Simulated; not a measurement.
```
CELL_PARAMETERS angstrom
      8.34465     0.00000     0.00000
     -4.17233     7.22668     0.00000
      0.00000     0.00000    31.12100
ATOMIC_POSITIONS crystal
  S  0.23842 0.04811 0.28579
  S  0.38116 0.47605 0.28573
  S  0.52395 0.90511 0.28573
  S  0.66667 0.33333 0.28587
  S  0.80969 0.76158 0.28579
  S  0.95189 0.19031 0.28579
  S  0.09489 0.61884 0.28573
  Mo 0.19010 0.23827 0.33613
  Mo 0.33333 0.66667 0.33600
  Mo 0.47626 0.09529 0.33622
  Mo 0.61903 0.52374 0.33622
  Mo 0.76173 0.95183 0.33613
  Mo 0.90471 0.38097 0.33622
  Mo 0.04817 0.80990 0.33613
  S  0.23817 0.04891 0.38647
  S  0.37978 0.47628 0.38644
  S  0.52372 0.90350 0.38644
  S  0.66667 0.33333 0.38655
  S  0.81075 0.76183 0.38647
  S  0.95109 0.18925 0.38647
  S  0.09650 0.62022 0.38644
  Au 0.22272 0.10966 0.47477
  Au 0.22294 0.44472 0.47713
  Au 0.22177 0.77706 0.47713
  Au 0.55680 0.11122 0.47837
  Au 0.55442 0.44320 0.47837
  Au 0.55528 0.77823 0.47713
  Au 0.89034 0.11306 0.47477
  Au 0.88878 0.44558 0.47837
  Au 0.88694 0.77728 0.47477
  Au 0.33278 0.33228 0.55862
  Au 0.33333 0.66667 0.55888
  Au 0.33316 0.99995 0.55858
  Au 0.66667 0.33333 0.56008
  Au 0.66679 0.66684 0.55858
  Au 0.66772 0.00050 0.55862
  Au 0.00005 0.33321 0.55858
  Au 0.99950 0.66722 0.55862
  Au 0.00000 0.00000 0.55634
  Au 0.44444 0.22222 0.63865
  Au 0.44444 0.55556 0.63817
  Au 0.44444 0.88889 0.63817
  Au 0.77778 0.22222 0.63865
  Au 0.77778 0.55556 0.63865
  Au 0.77778 0.88889 0.63737
  Au 0.11111 0.22222 0.63737
  Au 0.11111 0.55556 0.63817
  Au 0.11111 0.88889 0.63737
  Au 0.22222 0.11111 0.72068
  Au 0.22222 0.44444 0.72083
  Au 0.22222 0.77778 0.72083
  Au 0.55556 0.11111 0.72143
  Au 0.55556 0.44444 0.72143
  Au 0.55556 0.77778 0.72083
  Au 0.88889 0.11111 0.72068
  Au 0.88889 0.44444 0.72143
  Au 0.88889 0.77778 0.72068
```

The numbers are results of PBE+D3(BJ) (plane waves to 420 eV, PAW), not measurements. Scalar-relativistic, without spin–orbit coupling; the runs are not spin-polarised. Its k-point mesh 5×5×1, Fermi–Dirac width 0.05 eV. A dipole correction is on.

Problem. Name the layers and their stacking, and give its binding and band alignment.

Solution. Au-slab (3×3) on MoS2 (√7×√7), the two lattices turned by 19.1° to each other, started at a shift of (2/3,1/3) (MoS2 trigonal-prismatic (1H); layers strained to one cell); the local minimum reached from a spacing of 2.9 Å, and another start can end elsewhere.
- step of the vacuum level across the stack (top less bottom): +0.55 eV
- in-plane strain of Au-slab against the same thin slab relaxed alone: -1.3 %
- interaction energy of the frozen layers: -53.0 meV/Å²
- interaction energy without the D3 term at this geometry: +6.1 meV/Å²
- work functions of the lower and upper faces: 4.89 and 5.43 eV
- estimate of the barrier from a rigid shift of the sheet's edges: withheld, since binding this strong or this close can mix the sheet's bands with the metal's
- work function of the Au-slab alone, frozen as in the stack, at the face that meets MoS2: 5.31 eV
- electron barrier by the Schottky–Mott rule, from the layers frozen as in the stack: 1.16 eV
